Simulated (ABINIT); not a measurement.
**Several settings converged on PbO (P4mm, 4 atoms in the cell)**

```xyz
4
Lattice="3.9919 0.0000 0.0000 0.0000 3.9919 0.0000 0.0000 0.0000 5.0351" Properties=species:S:1:pos:R:3 pbc="T T T"
Pb     1.9960     0.0000     3.9018
Pb     0.0000     1.9960     1.1832
O      1.9960     1.9960     0.0000
O      0.0000     0.0000     0.0000
```

Base method: PBE, PAW (JTH v2.0 PBE PAW) (plane waves; ABINIT 10.0.3).

Base settings: pseudos = [Pb.GGA_PBE-JTH.xml, O.GGA_PBE-JTH.xml]; ecut = 24 Ha; pawecutdg = 48 Ha; pawxcdev = 0; ixc = 11; occopt = 3; tsmear = 0.02 eV; ngkpt = 3 3 2; nshiftk = 1; shiftk = 0 0 0.

The count of work is k-points × plane waves × bands × iterations; it is no time. Core times come from one kind of shared machine, to one figure; runs under 30 s give none.

**Shifted k-point meshes**

In this ladder: shiftk = 0.5 0.5 0.5.

Only quantities that move along the ladder and can be compared are tabulated.

```csv
ngkpt,free energy less the last step's (meV/atom),pressure (GPa),largest difference of a force vector from the last step's (eV/Å),count of work / last,core time / last (rough)
2 2 1,23.81,5.88,0.046,0.027,–
3 3 2,2.18,5.07,0.022,0.11,0.2
4 4 3,-0.73,5.00,0.000,0.21,0.4
5 5 4,0.00,5.01,0.000,0.55,0.9
8 8 6,0.00,5.01,0.000,1.0,1
```

Coarsest ngkpt that holds the pressure within 0.2 GPa of the last step, with all finer ones: 3 3 2, at 0.11 of the last step's count of work and about 0.2 of the last step's time; the step before is off by 0.86 GPa.

Coarsest ngkpt that holds the forces within 0.005 eV/Å of the last step, with all finer ones: 4 4 3, at 0.21 of the last step's count of work and about 0.4 of the last step's time; the step before is off by 0.022 eV/Å.

Coarsest ngkpt that holds the free energy within 2 meV/atom of the last step, with all finer ones: 4 4 3, at 0.21 of the last step's count of work and about 0.4 of the last step's time; the step before is off by 2.2 meV/atom.

**The width of Fermi-Dirac smearing**

The mesh stays at the base's, so the ladder's end is converged at best in this setting alone.

Only quantities that move along the ladder and can be compared are tabulated; the gap is left out on so coarse a mesh.

| tsmear | free energy less the last step's (meV/atom) | pressure (GPa) | largest difference of a force vector from the last step's (eV/Å) | core time / last (rough) |
|---|---|---|---|---|
| 1 eV | -304.76 | 9.05 | 0.638 | 0.8 |
| 0.5 eV | -24.40 | 5.43 | 0.053 | 1 |
| 0.2 eV | -0.16 | 5.01 | 0.002 | 0.7 |
| 0.1 eV | 0.00 | 5.01 | 0.000 | 1 |

Widest tsmear that holds the free energy within 0.5 meV/atom of the last step, with all finer ones: 0.2 eV; the step before is off by 24 meV/atom.

Widest tsmear that holds the forces within 0.02 eV/Å of the last step, with all finer ones: 0.2 eV; the step before is off by 0.053 eV/Å.

Widest tsmear that holds the pressure within 0.1 GPa of the last step, with all finer ones: 0.2 eV; the step before is off by 0.42 GPa.

On the base run: the starting cell has typed, rounded lattice constants, without a prior relaxation at this level. Its lattice was rescaled by up to half a per cent. One atom was moved a little off its site on purpose. In the base run, with a pressure of about 5 GPa the cell is away from its equilibrium volume at this level. In the base run, forces exceed 1 eV/Å.
